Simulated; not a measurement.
Ag on the (111) surface of silicon (2x2 Si adatom at T4; a constructed slab, bottom: 4 H on 4 bottom sites), one in a cell of 52 Å², energies for each. Energies are against an atom of fcc Ag, without zero-point or thermal terms; each row is named by its start (#2, #3: further inequivalent places of a kind).

Level of theory: PBE (plane waves to 420 eV, PAW).

Which site binds most strongly?
(A) bridge Si-Si (span 4.5 Å)
(B) top Si
(C) top Si #2

A, bridge Si-Si (span 4.5 Å). Adsorption energies: bridge Si-Si (span 4.5 Å) 0.43 eV; top Si #2 0.60 eV; top Si 0.88 eV.
